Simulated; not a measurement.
Structure of liquid or glassy (it is in mid-quench) Si$_{24}$Te$_{36}$ (periodic cell): The frame is taken from the quench, at a set temperature of 585 K (mean kinetic temperature of the ramp that ends there 673 K), run with the CHGNet potential and a short-range wall. The volume is set by the preparation, not predicted. It is a model cell: composition and starting density were chosen by hand, and all elements were melted together. Levels lie close to the Fermi energy in this frame, and no moments were tried. The stretch lasted under a few ps.

```
CELL_PARAMETERS angstrom
     12.23490     0.00000     0.00000
      0.00000    12.23490     0.00000
      0.00000     0.00000    12.23490
ATOMIC_POSITIONS crystal
  Si 0.16619 0.37488 0.53965
  Si 0.56784 0.59823 0.86827
  Si 0.77143 0.97144 0.42121
  Si 0.36442 0.67287 0.44924
  Si 0.17738 0.49386 0.18344
  Si 0.92344 0.03719 0.76764
  Si 0.29477 0.89575 0.25742
  Si 0.84946 0.98456 0.23866
  Si 0.01371 0.38455 0.67208
  Si 0.84179 0.92230 0.61176
  Si 0.25494 0.71600 0.99100
  Si 0.28049 0.22200 0.84406
  Si 0.20218 0.55797 0.49272
  Si 0.09123 0.30900 0.36892
  Si 0.50770 0.57319 0.50854
  Si 0.76668 0.15191 0.15538
  Si 0.06684 0.40703 0.04219
  Si 0.73753 0.05639 0.81205
  Si 0.74173 0.78302 0.32826
  Si 0.82938 0.76832 0.72811
  Si 0.39634 0.72111 0.25370
  Si 0.92014 0.23266 0.61298
  Si 0.32998 0.59577 0.11378
  Si 0.91806 0.21999 0.41979
  Te 0.07967 0.60619 0.31861
  Te 0.78142 0.99850 0.01346
  Te 0.36471 0.65708 0.79707
  Te 0.25490 0.91466 0.48869
  Te 0.62908 0.88694 0.77011
  Te 0.58144 0.79432 0.16177
  Te 0.42604 0.97760 0.12993
  Te 0.73340 0.69217 0.93606
  Te 0.02869 0.90153 0.46207
  Te 0.34402 0.29060 0.50949
  Te 0.08139 0.09738 0.63819
  Te 0.42970 0.85236 0.89128
  Te 0.55156 0.44910 0.35334
  Te 0.55526 0.48736 0.69055
  Te 0.39901 0.14838 0.69883
  Te 0.47951 0.84232 0.51919
  Te 0.71407 0.22615 0.69060
  Te 0.76124 0.69765 0.52361
  Te 0.15174 0.10687 0.95713
  Te 0.89748 0.51608 0.78116
  Te 0.86292 0.39907 0.11747
  Te 0.91822 0.46071 0.42403
  Te 0.02882 0.59459 0.94100
  Te 0.48828 0.23264 0.88650
  Te 0.13698 0.86760 0.11215
  Te 0.50257 0.50557 0.05140
  Te 0.24773 0.31038 0.21471
  Te 0.88094 0.74618 0.18375
  Te 0.02265 0.09247 0.27099
  Te 0.13822 0.64431 0.67531
  Te 0.56798 0.00244 0.37788
  Te 0.02563 0.90939 0.88792
  Te 0.71269 0.26181 0.39831
  Te 0.22674 0.41507 0.76373
  Te 0.57456 0.18253 0.12714
  Te 0.93683 0.25525 0.93073
```

Method: PBE-D3(BJ), scalar-relativistic without spin-orbit coupling, PAW (unnamed code default set, large-core Te) (plane waves to 420 eV). Sampling: one k-point at (1/4, 1/4, 1/4); Fermi-Dirac width 0.05 eV; no spin polarisation. One k-point is coarse where levels lie close to the Fermi energy, as here: forces can move by some tenths of an eV/Å on a denser mesh.

### Question
What static pressure (without the ions' kinetic part) does the frame have on this sampling and cutoff?

### Answer
-0.06 GPa

### Question
Give the DFT forces beside those of the CHGNet potential, and the mean absolute difference of the components.

### Answer

| atom | Fx | Fy | Fz | Fx CHGNet | Fy CHGNet | Fz CHGNet |
|---|---|---|---|---|---|---|
| Si1 | -0.96 | 0.32 | -0.03 | -0.48 | 0.49 | -0.28 |
| Si2 | -0.89 | 0.15 | 0.18 | -0.74 | -0.11 | 0.33 |
| Si3 | -0.11 | -0.43 | -0.24 | 0.24 | -0.64 | 0.17 |
| Si4 | -0.64 | 0.16 | -0.87 | -0.78 | -0.13 | -0.67 |
| Si5 | 0.29 | 0.26 | -1.50 | 0.23 | 0.27 | -1.18 |
| Si6 | -0.07 | 0.12 | -0.58 | -0.18 | -0.09 | -0.61 |
| Si7 | -0.88 | -1.18 | 0.48 | -0.42 | -0.86 | 0.59 |
| Si8 | -0.46 | -0.37 | 0.08 | -0.63 | -0.19 | 0.08 |
| Si9 | 1.18 | 0.08 | -0.32 | 0.91 | -0.13 | 0.02 |
| Si10 | 0.45 | 0.65 | -0.73 | 0.41 | 0.35 | -0.59 |
| Si11 | -0.31 | 0.82 | -0.76 | -0.19 | 0.63 | -0.70 |
| Si12 | -0.61 | 0.87 | 0.32 | -0.42 | 0.69 | 0.37 |
| Si13 | 0.15 | 0.85 | 0.28 | 0.19 | 0.89 | 0.05 |
| Si14 | -0.56 | 0.26 | 0.66 | -0.56 | 0.05 | 0.19 |
| Si15 | 1.15 | -0.60 | -0.07 | 0.75 | -0.32 | -0.23 |
| Si16 | 1.04 | 0.40 | 0.42 | 0.86 | 0.19 | 0.44 |
| Si17 | -0.61 | 0.70 | -0.07 | -0.56 | 0.32 | 0.19 |
| Si18 | 0.36 | 0.64 | 0.11 | 0.14 | 0.45 | -0.07 |
| Si19 | -0.33 | 0.75 | 0.19 | -0.38 | 0.59 | -0.09 |
| Si20 | 0.13 | -0.65 | 0.38 | -0.58 | -0.19 | 0.08 |
| Si21 | -0.57 | -0.11 | 0.33 | -0.37 | 0.11 | 0.21 |
| Si22 | -0.24 | -0.38 | -0.05 | -0.62 | -0.49 | -0.06 |
| Si23 | 0.06 | 0.47 | 0.89 | -0.06 | 0.20 | 0.95 |
| Si24 | 0.14 | 0.00 | -0.36 | 0.10 | 0.42 | 0.04 |
| Te25 | 0.20 | 1.27 | 1.14 | -0.19 | 0.59 | 0.76 |
| Te26 | -0.11 | -0.42 | 0.02 | -0.03 | -0.39 | 0.04 |
| Te27 | 0.04 | -0.23 | -0.43 | -0.22 | -0.04 | -0.03 |
| Te28 | 0.26 | -0.25 | -0.28 | 0.00 | 0.02 | -0.58 |
| Te29 | 0.66 | 0.28 | -1.36 | 0.34 | -0.28 | -0.72 |
| Te30 | 0.11 | -0.40 | 0.45 | -0.10 | -0.31 | 0.80 |
| Te31 | 0.29 | 0.55 | -0.87 | 0.46 | 0.77 | -0.54 |
| Te32 | 0.32 | -0.34 | 0.34 | 0.60 | 0.21 | -0.20 |
| Te33 | -1.45 | -0.60 | 0.13 | -0.66 | -0.04 | 0.39 |
| Te34 | 1.23 | -1.06 | -0.15 | 0.79 | -0.40 | -0.21 |
| Te35 | 0.01 | 0.47 | 0.45 | 0.06 | 0.07 | -0.06 |
| Te36 | -1.33 | 0.63 | 1.40 | -0.66 | 0.42 | 0.58 |
| Te37 | 0.13 | 0.33 | 0.05 | 0.17 | -0.08 | 0.09 |
| Te38 | 0.45 | -1.00 | -0.09 | 0.26 | -0.51 | -0.15 |
| Te39 | 0.03 | -0.91 | -1.79 | 0.22 | -0.90 | -1.04 |
| Te40 | 0.64 | 0.16 | 0.32 | 0.14 | -0.17 | 0.41 |
| Te41 | 0.34 | -0.16 | -0.07 | 0.41 | 0.09 | -0.33 |
| Te42 | -0.36 | -0.72 | 0.07 | 0.12 | -0.15 | 0.33 |
| Te43 | 0.25 | 0.15 | 0.28 | 0.03 | 0.08 | 0.08 |
| Te44 | -1.03 | -0.19 | -0.73 | -0.89 | 0.05 | -0.57 |
| Te45 | 0.25 | -0.43 | 0.10 | 0.49 | -0.43 | -0.25 |
| Te46 | -0.23 | -0.39 | -0.23 | 0.12 | -0.64 | -0.08 |
| Te47 | 0.86 | 0.43 | 0.50 | 0.75 | 0.15 | 0.70 |
| Te48 | 0.60 | 0.08 | 0.85 | 0.25 | 0.19 | 0.76 |
| Te49 | 0.63 | -0.24 | 1.08 | 0.35 | -0.51 | 0.02 |
| Te50 | 0.52 | -0.46 | -0.05 | 0.23 | -0.32 | -0.29 |
| Te51 | 0.27 | -1.05 | 0.95 | 0.38 | -0.97 | 0.33 |
| Te52 | 0.06 | 0.32 | -0.33 | 0.12 | 0.15 | 0.18 |
| Te53 | 0.21 | -0.15 | 0.03 | 0.46 | 0.53 | 0.25 |
| Te54 | -0.46 | 0.30 | -0.84 | -0.06 | 0.19 | -0.57 |
| Te55 | 0.36 | 0.89 | 0.57 | 0.02 | 0.32 | 0.22 |
| Te56 | -0.34 | -0.82 | -0.64 | 0.29 | -0.41 | 0.08 |
| Te57 | 0.17 | -0.09 | -0.23 | -0.12 | 0.22 | -0.22 |
| Te58 | -0.51 | -0.20 | 0.85 | -0.32 | -0.50 | 0.18 |
| Te59 | -1.30 | 0.68 | 0.27 | -0.85 | 0.24 | -0.04 |
| Te60 | 0.56 | -0.20 | -0.52 | 0.21 | 0.29 | 0.46 |
(forces in eV/Å)
Mean absolute difference 0.277 eV/Å against an r.m.s. DFT component of 0.60 eV/Å.
